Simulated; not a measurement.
```xyz
2
Lattice="3.8696 0.0000 0.0000 1.9348 3.3512 0.0000 1.9348 -1.1171 3.1386" Properties=species:S:1:pos:R:3 pbc="T T T"
Mg     0.0000     0.0000     0.0000
Se     1.9348     1.1171     1.5693
```

No spin polarisation.

Calculations: PBEsol, PAW, 420 eV (without spin-orbit coupling). Γ-centred 10×10×10 mesh, Fermi–Dirac width 0.05 eV.

Problem. Predict the band gap.

Solution. 1.72 eV.

Problem. What is the computed gap character?

Solution. Indirect, Γ → F.

Problem. What is the computed pressure (mean of the normal stresses, compression positive)?

Solution. -0.38 GPa.

Problem. What electron mass does the calculation give?

Solution. 0.48 mₑ along k, 0.23 mₑ across (at X).

The cells carry an imposed strain or load. Masses are band curvatures over ±0.01 Å⁻¹ around the edge. Along k means along the line from Γ to the band edge. No phonon test of stability was made. The cell was made from MgSe in the rock salt structure (space group Fm-3m, No. 225) by this change: biaxial strain +0.42 %, plane normal [111], relaxed out of plane.
